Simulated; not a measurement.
Functionals compared on the (10-11) surface of W2C in its 1x1 cell (cut with top plane W, bottom plane W), outermost plane spacing 0.57 Å in the ideal cut, in the program (plane waves, PAW). The structure was relaxed with PBE; the other rows are single points on it, each with its references at the same level. Cutoff 420 eV.

Model: 36-atom slab, C12W24, 12.6 Å thick at the start, 8x6x1 mesh, Fermi-Dirac 0.1 eV, dipole correction, all atoms relaxed; held to the start's symmetry, so lower structures may exist; no spin, no spin-orbit, no U. These notes are the PBE run's.

| functional | surface energy (J/m²) | work function of the top face (eV) | rough cost of the single point |
|---|---|---|---|
| PBE | 2.81 | 4.10 | – |
| LDA | 3.29 | 4.42 | about 10 core-minutes (a rough figure) |
| PBEsol | 3.15 | 4.19 | around 11 core-minutes (rough) |
| RPBE | 2.60 | 3.94 | roughly 10 core-minutes |

The program is a quantum-chemistry and plane-wave code.
